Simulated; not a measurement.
Time series of an NVE run of SiC (zinc blende; 3C polytype), cell Si32C32, with the crystal as the starting point [in the run: it stayed crystalline; density 3.06 g/cm³, volume +5 % from the start crystal's]. These are PBE (plane waves, PAW) values and carry that method's errors. Free energies are counted from the first row's. On the run's last frame a denser k-mesh moved the forces by 0.059 eV/Å rms, the static pressure by -0.09 GPa and the free energy by -61 meV/atom, which is about how far such values are converged.

| t (fs) | F − F0 (eV) | E_kin (eV) | P (GPa) | gap at the supercell's Γ (eV) |
|---|---|---|---|---|
| 0.0 | 0.000 | 11.326 | -1.24 | 0.73 |
| 40.0 | -1.651 | 12.975 | -1.10 | 0.82 |
| 80.0 | -0.090 | 11.418 | -0.34 | 0.81 |
| 120.0 | 0.744 | 10.586 | -1.02 | 0.80 |
| 160.0 | -1.568 | 12.894 | -1.54 | 0.76 |
| 200.0 | 0.482 | 10.849 | -0.93 | 0.87 |
| 240.0 | -1.243 | 12.567 | -1.35 | 0.77 |
| 280.0 | -0.814 | 12.141 | -1.37 | 0.76 |
| 320.0 | 0.778 | 10.549 | 0.29 | 0.84 |
| 360.0 | -1.437 | 12.757 | -1.88 | 0.83 |
| 400.0 | 0.052 | 11.274 | -0.83 | 0.69 |
| 440.0 | -1.304 | 12.626 | -1.45 | 0.86 |
| 480.0 | -0.668 | 11.992 | -1.80 | 0.88 |
| 520.0 | -0.175 | 11.503 | -0.75 | 0.69 |
| 560.0 | -0.609 | 11.940 | -0.96 | 0.93 |
| 600.0 | -1.103 | 12.424 | -1.37 | 0.86 |
| 640.0 | -0.636 | 11.959 | -0.93 | 1.02 |
| 680.0 | -1.387 | 12.704 | -1.52 | 0.91 |
| 720.0 | -0.153 | 11.482 | -0.96 | 0.86 |
| 760.0 | -2.028 | 13.345 | -1.57 | 0.91 |
| 800.0 | -0.074 | 11.406 | -1.00 | 0.73 |
| 840.0 | -0.631 | 11.952 | -1.27 | 0.82 |
| 880.0 | -1.819 | 13.140 | -1.77 | 0.84 |
| 920.0 | -1.549 | 12.870 | -1.37 | 0.78 |
| 960.0 | -1.637 | 12.959 | -1.95 | 0.92 |
| 1000.0 | -2.774 | 14.090 | -1.82 | 0.98 |
| 1040.0 | 0.705 | 10.625 | -0.95 | 0.76 |
| 1080.0 | 0.960 | 10.369 | -1.34 | 0.81 |
| 1120.0 | -0.905 | 12.229 | -1.13 | 0.81 |
| 1160.0 | 0.151 | 11.176 | -1.30 | 0.78 |
| 1200.0 | -0.398 | 11.725 | -0.66 | 0.76 |
| 1240.0 | -0.161 | 11.484 | -1.66 | 0.58 |
| 1280.0 | -2.276 | 13.597 | -2.19 | 0.77 |
| 1320.0 | -1.109 | 12.430 | -1.32 | 0.81 |
| 1360.0 | -0.372 | 11.698 | -1.86 | 0.59 |
| 1400.0 | -3.056 | 14.374 | -2.01 | 0.84 |
| 1440.0 | -0.782 | 12.105 | -1.33 | 0.81 |
| 1480.0 | -1.887 | 13.210 | -1.45 | 0.95 |
| 1520.0 | -0.853 | 12.182 | -0.92 | 0.81 |
| 1560.0 | -0.752 | 12.074 | -1.76 | 0.76 |
| 1600.0 | -0.624 | 11.949 | -0.77 | 0.85 |
| 1640.0 | -0.965 | 12.287 | -1.83 | 0.62 |
| 1680.0 | -1.068 | 12.391 | -1.34 | 0.85 |
| 1720.0 | -0.841 | 12.163 | -1.64 | 0.90 |
| 1760.0 | 0.244 | 11.081 | -1.13 | 0.78 |
| 1800.0 | -0.996 | 12.318 | -1.41 | 0.93 |
| 1840.0 | -1.092 | 12.413 | -0.83 | 0.86 |
| 1880.0 | -0.518 | 11.839 | -1.46 | 0.84 |
| 1920.0 | -1.232 | 12.553 | -0.92 | 0.66 |
| 1960.0 | -0.611 | 11.935 | -1.65 | 0.70 |
| 2000.0 | -0.769 | 12.090 | -0.71 | 0.93 |
| 2040.0 | -1.618 | 12.940 | -1.18 | 0.76 |
| 2080.0 | -0.028 | 11.351 | -1.42 | 0.84 |
| 2120.0 | -0.627 | 11.951 | -0.83 | 0.68 |
| 2160.0 | -1.994 | 13.312 | -1.57 | 0.76 |

Estimate the mean temperature and pressure of the run and judge its energy conservation.

With 3N − 3 = 189 degrees of freedom, T = 2⟨E_kin⟩/((3N − 3)k_B) = 1482 ± 1 K over all steps; mean pressure -1.28 ± 0.05 GPa; F + E_kin drifts by -0.01 meV/atom per ps, negligible against the kinetic energy. The gap at the supercell's Γ point averages 0.81 eV.
